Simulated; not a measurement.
Start of a relaxation of zinc blende GaN, (111) cell, strained to BAs (GaN held in this type, which need not be the stable form; held in plane at the lattice of BAs):

```yaml
crystal:
  lattice:
    - [3.40084, 0.00000, 0.00000]
    - [-1.70042, 2.94522, 0.00000]
    - [0.00000, 0.00000, 7.56463]
  atoms:
    - { symbol: Ga, position: [0.00000, 0.00000, 0.00000] }
    - { symbol: N, position: [0.00000, 0.00000, 0.25000] }
    - { symbol: Ga, position: [0.33333, 0.66667, 0.33333] }
    - { symbol: N, position: [0.33333, 0.66667, 0.58333] }
    - { symbol: Ga, position: [0.66667, 0.33333, 0.66667] }
    - { symbol: N, position: [0.66667, 0.33333, 0.91667] }
```

Level of theory: PBE (plane waves to 420 eV, PAW). Spin–orbit coupling is left out. Its k-point mesh 12×12×4, Fermi–Dirac width 0.01 eV.

Held fixed: cell quantities a, b, angles; free forces relaxed under 0.01 eV/Å.

**Question.** What does it relax into, and how much energy is released?

**Answer.** The energy falls by 0.097 eV, and the end has space group R3m, which the start had and the run cannot lower.

```yaml
crystal:
  lattice:
    - [3.40084, 0.00000, 0.00000]
    - [-1.70042, 2.94522, 0.00000]
    - [0.00000, 0.00000, 7.71114]
  atoms:
    - { symbol: Ga, position: [0.00000, 0.00000, 0.99726] }
    - { symbol: N, position: [0.00000, 0.00000, 0.25274] }
    - { symbol: Ga, position: [0.33333, 0.66667, 0.33059] }
    - { symbol: N, position: [0.33333, 0.66667, 0.58607] }
    - { symbol: Ga, position: [0.66667, 0.33333, 0.66393] }
    - { symbol: N, position: [0.66667, 0.33333, 0.91941] }
```
